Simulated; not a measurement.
Worked example: self-consistent single point of N4C4NiCsK (P-1, 22 atoms in the cell) in the unnamed code

Method of the run: PBEsol, default PAW files made with PBE (plane waves; the unnamed code).

The input file:

Unnamed-code input:
```yaml
crystal:
  lattice:
    - [7.303748, 0.000000, 0.000000]
    - [-2.780785, 8.021372, 0.000000]
    - [-0.237911, -4.285459, 7.865493]
  atoms:
    - { symbol: N, position: [0.628900, 0.616800, 0.841000] }
    - { symbol: N, position: [0.371100, 0.383200, 0.159000] }
    - { symbol: N, position: [0.016300, 0.382700, 0.722900] }
    - { symbol: N, position: [0.983700, 0.617300, 0.277100] }
    - { symbol: N, position: [0.610300, 0.822200, 0.550100] }
    - { symbol: N, position: [0.389700, 0.177800, 0.449900] }
    - { symbol: C, position: [0.760400, 0.889500, 0.533200] }
    - { symbol: C, position: [0.239600, 0.110500, 0.466800] }
    - { symbol: Ni, position: [0.000000, 0.000000, 0.500000], spin: 2.0 }
    - { symbol: Cs, position: [0.623600, 0.246800, 0.873500] }
    - { symbol: Cs, position: [0.376400, 0.753200, 0.126500] }
    - { symbol: C, position: [0.128700, 0.887500, 0.855100] }
    - { symbol: C, position: [0.871300, 0.112500, 0.144900] }
    - { symbol: C, position: [0.773200, 0.759300, 0.904900] }
    - { symbol: C, position: [0.226800, 0.240700, 0.095100] }
    - { symbol: N, position: [0.211200, 0.821700, 0.770300] }
    - { symbol: N, position: [0.788800, 0.178300, 0.229700] }
    - { symbol: C, position: [0.016300, 0.237500, 0.640300] }
    - { symbol: C, position: [0.983700, 0.762500, 0.359700] }
    - { symbol: Ni, position: [0.000000, 0.000000, 0.000000], spin: 2.0 }
    - { symbol: K, position: [0.263200, 0.527800, 0.513900] }
    - { symbol: K, position: [0.736800, 0.472200, 0.486100] }
kpoints:
  mp_grid: { grid: [3, 3, 2] }
hamiltonian:
  xc: pbesol
  pseudopotentials: { kind: paw }
magnetization:
  spin_polarized: true
scf:
  occupations: { method: cold, width: 0.05 }
output:
  forces: true
  eigenvalues: true
  stress: true
```

Output (repeated stretches shortened):

```
WARN basis.ecutwfc = 420 eV, the default
WARN dft: RAYON_NUM_THREADS=1 ignored (pool sized by the plan → 1); use --threads N
Pseudopotentials: kind: paw
Pseudopotential: N, paw, valence charge 5
Pseudopotential: C, paw, valence charge 4
Pseudopotential: Ni, paw, valence charge 18
Pseudopotential: Cs, paw, valence charge 9
Pseudopotential: K, paw, valence charge 9
Crystal: 22 atoms, lattice volume = 460.808 Å³
Basis set: ecut = 420 eV, 9011 PW (Γ), exchange–correlation on 100×120×120 points (8 copies of the dense FFT grid, shifted against one another)
Bands: 96, of which v1, the nominal top of the filled ones, is band 72 counted from 1 (71 counted from 0)
Symmetry: 2 space group operations
Space group: P-1 (ITA 2), of the structure as read, at distance tolerance 7.7e-5 Å
Magnetic group: BNS 2.4 (UNI 4), of the structure as read, at distance tolerance 7.7e-5 Å
k-points: 10 of 18
PAW frozen core: N, regenerated for the run's functional, and the local potential with it
PAW frozen core: C, regenerated for the run's functional, and the local potential with it
PAW frozen core: Ni, regenerated for the run's functional, and the local potential with it
PAW frozen core: Cs, regenerated for the run's functional, and the local potential with it
PAW frozen core: K, regenerated for the run's functional, and the local potential with it
Initial density: superposition of atomic densities (chi_scale 0.1, normalization cell, long waves kept (reshape's long-wave potential 0.03 eV rms))
Starting moments: Σ|m| = 4 μB on 2 of 22 sites
Initial wavefunctions: pseudopotential atomic-orbital guess
Eigensolver: davidson
Functional: x = pbesol(κ = 0.804, μ = 0.12345679012345678), c = pbesol(β = 0.046)
SCF iter   1: F=—  HF=-30819.017041 eV  |F-HF|=—  |Δ(HF+E_count)|=         —  Δρ=7.70e-2 (↑7.70e-2 ↓7.31e-2)  dr2=2.51e1  dr2_m=1.43e1  M=0.000 μB ∫|m|=0.469 μB  β_m=0.30  ethr=3.10e-3  ⟨swp⟩=6.2  Hψ=8382  notcnv=0  defer=107
Mixer restart at iter 1: flushing history
all-band conjugate gradients solve this SCF's bands
preconditioner: auto → Resta (q_TF=auto, 2.247 Å⁻¹)
spin=Collinear: Resta preconditioning applied to the charge; magnetization (m = ρ↑ − ρ↓) channel mixes plain (no charge-response kernel on spin).
SCF iter   2: F=—  HF=-30814.324967 eV  |F-HF|=—  |Δ(HF+E_count)|=    4.69e0  Δρ=5.73e-2 (↑4.68e-2 ↓5.73e-2)  dr2=1.20e1  dr2_m=7.44e0  M=0.000 μB ∫|m|=0.344 μB  β_m=0.62  ethr=3.10e-3  ⟨swp⟩=2.0  Hψ=3500  notcnv=0  defer=400
   [... lines left out ...]
SCF iter  14: F=—  HF=-30813.468106 eV  |F-HF|=—  |Δ(HF+E_count)|=   2.08e-6  S|Δr|=    0.00e0  Δρ=1.08e-5 (↑1.08e-5 ↓1.06e-5)  dr2=2.88e-6  dr2_m=1.92e-9  M=0.000 μB ∫|m|=0.000 μB  β_m=0.55  ethr=1.53e-8  ⟨swp⟩=2.0  Hψ=2140  notcnv=0  defer=400
SCF iter  15: F=—  HF=-30813.468108 eV  |F-HF|=—  |Δ(HF+E_count)|=   2.74e-6  S|Δr|=    0.00e0  Δρ=9.02e-6 (↑8.71e-6 ↓9.02e-6)  dr2=1.28e-6  dr2_m=7.71e-10  M=0.000 μB ∫|m|=0.000 μB  β_m=0.55  ethr=2.00e-9  ⟨swp⟩=2.0  Hψ=2600  notcnv=0  defer=400
SCF iter  16: F=—  HF=-30813.468109 eV  |F-HF|=—  |Δ(HF+E_count)|=   5.76e-7  S|Δr|=    0.00e0  Δρ=1.22e-5 (↑1.19e-5 ↓1.22e-5)  dr2=2.02e-6  dr2_m=3.20e-10  M=0.000 μB ∫|m|=0.000 μB  β_m=0.41  ethr=8.89e-10  ⟨swp⟩=2.0  Hψ=2930  notcnv=0  defer=400
SCF iter  17: F=-30813.468109 eV  HF=-30813.468109 eV  |F-HF|=1.52e-9  |Δ(HF+E_count)|=   4.66e-8  S|Δr|=    0.00e0  Δρ=8.16e-7 (↑8.16e-7 ↓7.83e-7)  dr2=1.21e-8  dr2_m=5.83e-11  M=0.000 μB ∫|m|=0.000 μB  ethr=6.94e-11  ⟨swp⟩=13.9  Hψ=12672  notcnv=0
SCF 1 converged in 17 iterations: F = -30813.468109 eV  dr2 = 1.21e-8
WARN: the starting moments were not kept: the SCF closed with an absolute magnetisation of 8.6e-6 μB, where they sum to 4 μB in size (2 sites) …
Stability not checked (fill_not_monotonic)
SCF converged after 17 iterations
Magnetization: 0.0000 μB (72.0000 up, 72.0000 down)
Absolute magnetization: 0.0000 μB (∫|ρ↑−ρ↓|, with the PAW one-centre terms)
Spin contamination: 0.0000 ħ² per cell (⟨S²⟩ above its minimum at these occupations)
Per-site moments (μB) at R_I (Å): [(6.390114469465132e-10, 0.49170479594817473), (6.390114574345624e-10, 0.49170479594817484), (-2.2581864059436103e-8, 0.4627831478753273), (-2.258186408631882e-8, 0.4627831478753275), (-2.7114451947685355e-8, [...]
Free energy (F): -30813.468109 eV
Harris-Foulkes:  -30813.468109 eV  (|F-HF|=1.52e-9)
Internal energy: -30813.468109 eV  (E = F + TS)
E sigma→0 (E₀):  -30813.468109 eV
Fermi energy:    3.368289 eV
Step filling:    the computed levels leave a gap of 3.1637 eV = 63.3 smearing widths
--- Per-component energies (eV) ---
  E_band       = -1855.402686
  E_kinetic    = 3100.776788
  E_local      = -19613.545008  (includes V_loc(G=0)·N_el)
  E_nonlocal   = 1969.551032
  E_hartree    = 7944.680156
   [... lines left out ...]
  max |Σ_I F_I| component: 0.00e0 eV/Å
--- Stress (GPa, compression-positive) ---
       14.007236      -1.658601     -11.068757
       -1.658601       2.473167       2.109518
      -11.068757       2.109518       6.727075
  P = ⅓ Tr σ = 7.7358 GPa (77.358 kbar)
  The stress holds the Pulay correction. Without it, at fixed plane waves, as pw.x and ABINIT print it: P = 7.4634 GPa
--- Band table (eV; the first three rows and the last of 20) ---
  k-point 0 ↑: bands = ["-100.5080", "-100.4598", "-61.5722", "-61.5341", "-61.4537", "-61.3100", "-60.1446", "-60.0999", "-26.6651", "-26.6344", "-18.3047", "-18.2915", "-15.6368", "-15.6205", "-15.4100", "-15.3704", "-15.2347", "-15.2172", [...]
  k-point 1 ↑: bands = ["-100.5080", "-100.4598", "-61.5722", "-61.5341", "-61.4537", "-61.3100", "-60.1446", "-60.0999", "-26.6651", "-26.6344", "-18.3037", "-18.2925", "-15.6378", "-15.6202", "-15.4109", "-15.3704", "-15.2343", "-15.2164", [...]
  k-point 2 ↑: bands = ["-100.5080", "-100.4598", "-61.5722", "-61.5341", "-61.4537", "-61.3100", "-60.1446", "-60.0999", "-26.6651", "-26.6344", "-18.3026", "-18.2935", "-15.6380", "-15.6200", "-15.4163", "-15.3673", "-15.2335", "-15.2150", [...]
  k-point 9 ↓: bands = ["-100.5080", "-100.4598", "-61.5722", "-61.5341", "-61.4537", "-61.3100", "-60.1446", "-60.0999", "-26.6576", "-26.6420", "-18.3016", "-18.2943", "-15.6368", "-15.6202", "-15.4090", "-15.3730", "-15.2334", "-15.2179", [...]
```

The run converged in 17 iterations.

The starting cell comes from a database of published, mostly measured structures (it also holds non-ambient and calculated ones), without a prior relaxation at this level. Its lattice was rescaled by a random factor within 2.5 % of one. The starting moments vanished: the run ended non-magnetic, as expected of low-spin d⁸ Ni(II) in a square of four cyanides. The program warned that a starting moment was not kept. Forces in this geometry reach 17 eV/Å, the largest on the C and N atoms of cyanides whose bonds are too short here. The pressure of about 8 GPa belongs to these unrelaxed positions, so it doesn't show how far the cell is from its equilibrium volume. The unnamed code's pressure includes its estimate of the finite-basis (Pulay) stress.

Cost on one core of a shared machine: roughly 60 s.
